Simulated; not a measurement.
The reference is LaN in the rock salt structure (space group Fm-3m, No. 225; a = 5.250 Å; a model cell; relaxed with 0.1 eV smearing). Axes: x, y, z lie along the cube axes.

Method: PBEsol, no spin-orbit coupling.

It is then changed as follows: a pure shear with ε_xy = ε_yx = 0.0253; the atoms relax in the strained cell.

**Question.** Predict the stress tensor and what it implies for the stiffness.

**Answer.** Stress of the strained cell less that of the base (GPa, compression positive):
```
    0.0    -3.5     0.0
   -3.5     0.0     0.0
    0.0     0.0    -0.2
```

Then −Δσ/γ with γ = 2ε = 0.0506 gives secant stiffness values (nonlinear terms included at this strain): C66 ≈ 70 GPa.

As a check, the harmonic strain energy −½ V₀ Δσ:ε is 10 meV/atom; the computed energy rise is 10 meV/atom.

No phonon test of stability was made. The final runs are not spin-polarised.
